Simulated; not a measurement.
A user runs the unnamed code on NaZr₂CoF₁₁ (C2/m, 15 atoms in the cell) and asks whether the run is sound. The aim is a self-consistent single point with DFT, LDA (PW92), plane waves, default PAW files made with PBE.

This input was run:

Unnamed-code input:
```yaml
crystal:
  lattice:
    - [4.63331500, -3.40856500, 0.00000000]
    - [4.63331500, 3.40856500, 0.00000000]
    - [-3.48522000, 0.00000000, 7.09418100]
  atoms:
    - { symbol: Na, position_ang: [0.00000000, 0.00000000, 0.00000000] }
    - { symbol: Zr, position_ang: [3.86488207, 0.00000000, 1.67656780] }
    - { symbol: Zr, position_ang: [1.91652793, -0.00000000, 5.41761320] }
    - { symbol: Co, position_ang: [-1.74261000, 0.00000000, 3.54709050], spin: 3.0 }
    - { symbol: F, position_ang: [2.09596141, 2.01268946, 4.88186066] }
    - { symbol: F, position_ang: [3.68544859, -2.01268946, 2.21232034] }
    - { symbol: F, position_ang: [3.68544859, 2.01268946, 2.21232034] }
    - { symbol: F, position_ang: [2.09596141, -2.01268946, 4.88186066] }
    - { symbol: F, position_ang: [2.09630628, -0.00000000, 0.78050179] }
    - { symbol: F, position_ang: [3.68510372, -0.00000000, 6.31367921] }
    - { symbol: F, position_ang: [4.63331500, 1.16818340, 0.00000000] }
    - { symbol: F, position_ang: [4.63331500, -1.16818340, 0.00000000] }
    - { symbol: F, position_ang: [5.75350400, 0.00000000, 2.49445592] }
    - { symbol: F, position_ang: [0.02790600, -0.00000000, 4.59972508] }
    - { symbol: F, position_ang: [2.89070500, 0.00000000, 3.54709050] }
basis:
  ecutwfc: 145.0
kpoints:
  mp_grid:
    grid: [3, 3, 2]
    shift: [0.5, 0.5, 0.5]
hamiltonian:
  xc: lda
  pseudopotentials:
    kind: paw
magnetization:
  spin_polarized: true
scf:
  occupations:
    method: gaussian
    width: 0.05
output:
  forces: true
  eigenvalues: true
  stress: true
```

Output (repeated stretches shortened):

```
WARN basis.ecutwfc = 145 eV is below the records' recommended cutoff, and the density's cutoff is lower with it unless basis.ecutrho_ratio is high enough to …
   [... lines left out ...]
k-points: 6 of 18
PAW frozen core: Na, regenerated for the run's functional, and the local potential with it
PAW frozen core: Zr, regenerated for the run's functional, and the local potential with it
PAW frozen core: Co, regenerated for the run's functional, and the local potential with it
PAW frozen core: F, regenerated for the run's functional, and the local potential with it
Initial density: superposition of atomic densities (chi_scale 0.1, normalization cell, long waves kept (reshape's long-wave potential 0.05 eV rms))
Starting moments: Σ|m| = 3 μB on 1 of 15 sites
Initial wavefunctions: pseudopotential atomic-orbital guess
Eigensolver: davidson
Functional: x = slater, c = lda
SCF iter   1: F=—  HF=-23008.271099 eV  |F-HF|=—  |Δ(HF+E_count)|=         —  Δρ=3.25e-1 (↑3.25e-1 ↓2.95e-1)  dr2=4.24e2  dr2_m=9.51e0  M=1.072 μB ∫|m|=1.316 μB  β_m=0.30  ethr=3.10e-3  ⟨swp⟩=5.9  Hψ=3296  notcnv=0  defer=5
Mixer restart at iter 1: flushing history
all-band conjugate gradients solve this SCF's bands
preconditioner: auto → Resta (q_TF=auto, 2.482 Å⁻¹)
   [... lines left out ...]
SCF iter  17: F=-22834.993301 eV  HF=-22834.993301 eV  |F-HF|=7.39e-9  |Δ(HF+E_count)|=   1.30e-8  Δρ=4.59e-6 (↑3.05e-6 ↓4.59e-6)  dr2=1.23e-8  dr2_m=2.62e-8  M=1.028 μB ∫|m|=1.262 μB  β_m=0.58  ethr=5.74e-11  ⟨swp⟩=2.0  Hψ=1333  notcnv=0  defer=102
SCF iter  18: F=-22834.993301 eV  HF=-22834.993301 eV  |F-HF|=2.75e-9  |Δ(HF+E_count)|=  9.39e-10  Δρ=1.36e-6 (↑6.00e-7 ↓1.36e-6)  dr2=3.63e-9  dr2_m=4.65e-10  M=1.028 μB ∫|m|=1.262 μB  ethr=9.69e-12  ⟨swp⟩=8.5  Hψ=3524  notcnv=0
SCF 1 converged in 18 iterations: F = -22834.993301 eV  dr2 = 3.63e-9
Magnetization: 1.0281 μB (64.0141 up, 62.9859 down)
Absolute magnetization: 1.2563 μB (∫|ρ↑−ρ↓|, with the PAW one-centre terms)
Spin contamination: 0.0128 ħ² per cell (⟨S²⟩ above its minimum at these occupations)
Per-site moments (μB) at R_I (Å): [(0.00041295039808681745, 0.9227176958951316), (0.0030677699755429586, 0.8178320560677502), (0.0030677699755429677, 0.8178320560677502), (0.6995108924222693, 0.8496665412711735), (0.034393809541847696, [...]
Free energy (F): -22834.993301 eV
Internal energy: -22834.983594 eV  (E = F + TS)
   [... lines left out ...]
Fermi energy:    2.137581 eV
   [... lines left out ...]
  atom  15  F      0.00000000     0.00000000     0.00000000
--- Stress (GPa, compression-positive) ---
       25.395252      -0.000000       6.006536
       -0.000000      21.552719      -0.000000
        6.006537      -0.000000      20.987343
  P = ⅓ Tr σ = 22.6451 GPa (226.451 kbar)
  The stress holds the Pulay correction. Without it, at fixed plane waves, as pw.x and ABINIT print it: P = -1008.9750 GPa
```

### Question
Is anything amiss in this input, and did it matter?

### Answer
The run is not sound. The fault is a basis or grid far too coarse for these potentials. Far below the cutoff that the potentials were made for, the basis cannot represent the orbitals near the nuclei, and energies, forces and above all the stress go wrong. To fix it, restore the cutoff that the potentials need and check convergence. The run converged in 18 iterations without an error; against the sound input the free energy rises by 39.8 eV/atom, the pressure goes from -9.16 to 22.65 GPa, the largest force goes from 0.929 to 4.754 eV/Å and the size of the net moment goes from 0.20 to 0.07 μB/atom. At a fixed set of plane waves, without the program's Pulay estimate, the pressure is -1008.98 GPa against -10.01 GPa.

The sound input it was made from differs as follows (other fixes are possible; the smearing width is 0.05 eV in both, so only the cutoff matters):
```diff
-basis:
-  ecutwfc: 145.0
-    width: 0.05
+    width: 0.05 eV
```

With that input, the run converged in 17 iterations: free energy E − TS (on the zero of these files) -23432.3206 eV; Fermi level (on the code's own zero) 4.15 eV; pressure -9.16 GPa; largest force (vector length) 0.929 eV/Å; size of the cell's spin moment 3.00 μB (DFT, LDA (PW92), plane waves, default PAW files made with PBE).

On the sound input: the starting cell comes from a database of computed structures (which also holds hypothetical and non-ambient phases and stackings), without a prior relaxation at this level. With one magnetic atom in the cell only a parallel order is possible. With a pressure of about -9 GPa the cell is away from its equilibrium volume at this level. The unnamed code's pressure includes its estimate of the finite-basis (Pulay) stress. Without the estimate this run gives -10.01 GPa. Without a gap this mesh is coarse (it stands for a supercell whose shortest vector is 16 Å).
